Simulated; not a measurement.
A structure of Ir3Nb (0 0 1) on silicon (0 0 1) (film strained to the substrate, started from cuts of the bulks and a machine-learned relaxation; slabs Si12 and Nb2Ir8, which can lie off the formulas) off equilibrium:

```yaml
crystal:
  lattice:
    - [3.86787, 0.00000, 0.02431]
    - [0.00000, 3.86787, 0.20211]
    - [-0.14224, 0.19492, 25.91990]
  atoms:
    - { symbol: Si, position: [0.04513, 0.19232, 0.07836] }
    - { symbol: Si, position: [0.54585, 0.20115, 0.02504] }
    - { symbol: Si, position: [0.54261, 0.65783, 0.18258] }
    - { symbol: Si, position: [0.04315, 0.67353, 0.12964] }
    - { symbol: Si, position: [0.04196, 0.11930, 0.28843] }
    - { symbol: Si, position: [0.54223, 0.13893, 0.23558] }
    - { symbol: Si, position: [0.54206, 0.57044, 0.39404] }
    - { symbol: Si, position: [0.04221, 0.59723, 0.34124] }
    - { symbol: Si, position: [0.04224, 0.01114, 0.49988] }
    - { symbol: Si, position: [0.54217, 0.04497, 0.44695] }
    - { symbol: Si, position: [0.54561, 0.38109, 0.60327] }
    - { symbol: Si, position: [0.04472, 0.48620, 0.55146] }
    - { symbol: Nb, position: [0.04806, 0.82136, 0.73518] }
    - { symbol: Ir, position: [0.54801, 0.31924, 0.73813] }
    - { symbol: Ir, position: [0.54683, 0.86060, 0.65803] }
    - { symbol: Ir, position: [0.04618, 0.36102, 0.65605] }
    - { symbol: Nb, position: [0.04737, 0.75610, 0.89311] }
    - { symbol: Ir, position: [0.54722, 0.25720, 0.89013] }
    - { symbol: Ir, position: [0.54828, 0.78736, 0.81396] }
    - { symbol: Ir, position: [0.04828, 0.28811, 0.81436] }
    - { symbol: Ir, position: [0.54657, 0.72382, 0.96991] }
    - { symbol: Ir, position: [0.04641, 0.22364, 0.97242] }
```

Level of theory: PBE (plane waves to 420 eV, PAW). Spin–orbit coupling is left out; the runs are not spin-polarised. Its k-point mesh 8×8×1, Fermi–Dirac width 0.05 eV.

What forces act on the atoms (eV/Å, in the order given), and what is the pressure?


```csv
atom,Fx,Fy,Fz
Si1,0.006,0.032,-0.183
Si2,-0.005,-0.003,0.316
Si3,0.008,0.026,0.039
Si4,0.000,-0.027,0.022
Si5,0.004,-0.045,0.014
Si6,0.003,-0.074,-0.049
Si7,0.004,-0.102,0.026
Si8,0.000,-0.039,-0.030
Si9,0.007,-0.019,-0.017
Si10,0.005,-0.022,-0.026
Si11,0.003,-0.092,-0.310
Si12,0.011,-0.115,0.140
Nb13,-0.018,0.135,-0.971
Ir14,0.001,0.200,-0.542
Ir15,-0.001,-0.113,1.084
Ir16,0.005,0.122,1.019
Nb17,-0.012,-0.065,0.999
Ir18,0.006,-0.043,0.565
Ir19,-0.020,0.071,0.050
Ir20,-0.024,-0.008,-0.085
Ir21,0.009,0.104,-1.024
Ir22,0.005,0.077,-1.038
```

Pressure: 1.40 GPa.
